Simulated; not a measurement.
Start of a relaxation of HfS2 on HfS2 on HfS2 on HfS2 (HfS2 octahedral (1T); facing S atop S, which symmetry holds and which is mostly a maximum against sliding):

```yaml
crystal:
  lattice:
    - [3.61773, 0.00000, 0.00000]
    - [-1.80887, 3.13305, 0.00000]
    - [0.00000, 0.00000, 38.90000]
  atoms:
    - { symbol: S, position: [0.66667, 0.33333, 0.23136] }
    - { symbol: Hf, position: [0.00000, 0.00000, 0.26864] }
    - { symbol: S, position: [0.33333, 0.66667, 0.30591] }
    - { symbol: S, position: [0.33333, 0.66667, 0.38560] }
    - { symbol: Hf, position: [0.00000, 0.00000, 0.42288] }
    - { symbol: S, position: [0.66667, 0.33333, 0.46015] }
    - { symbol: S, position: [0.66667, 0.33333, 0.53985] }
    - { symbol: Hf, position: [0.00000, 0.00000, 0.57712] }
    - { symbol: S, position: [0.33333, 0.66667, 0.61440] }
    - { symbol: S, position: [0.33333, 0.66667, 0.69409] }
    - { symbol: Hf, position: [0.00000, 0.00000, 0.73136] }
    - { symbol: S, position: [0.66667, 0.33333, 0.76864] }
```

The numbers are results of PBE+D3(BJ) (plane waves to 420 eV, PAW), not measurements. Scalar-relativistic, without spin–orbit coupling. Its k-point mesh 9×9×1, Fermi–Dirac width 0.01 eV. A dipole correction is on.

Held fixed: the whole cell; free forces relaxed under 0.012 eV/Å.

Problem. What does it relax into, and how much energy is released?

Solution. The energy falls by 0.083 eV, and the end has space group P-6m2, which the start had and the run cannot lower; the largest move of an atom within the cell is 0.459 Å (S12).

```yaml
crystal:
  lattice:
    - [3.61773, 0.00000, 0.00000]
    - [-1.80887, 3.13305, 0.00000]
    - [0.00000, 0.00000, 38.90000]
  atoms:
    - { symbol: S, position: [0.66667, 0.33333, 0.21958] }
    - { symbol: Hf, position: [0.00000, 0.00000, 0.25700] }
    - { symbol: S, position: [0.33333, 0.66667, 0.29430] }
    - { symbol: S, position: [0.33333, 0.66667, 0.38182] }
    - { symbol: Hf, position: [0.00000, 0.00000, 0.41911] }
    - { symbol: S, position: [0.66667, 0.33333, 0.45640] }
    - { symbol: S, position: [0.66667, 0.33333, 0.54358] }
    - { symbol: Hf, position: [0.00000, 0.00000, 0.58086] }
    - { symbol: S, position: [0.33333, 0.66667, 0.61816] }
    - { symbol: S, position: [0.33333, 0.66667, 0.70572] }
    - { symbol: Hf, position: [0.00000, 0.00000, 0.74302] }
    - { symbol: S, position: [0.66667, 0.33333, 0.78044] }
```
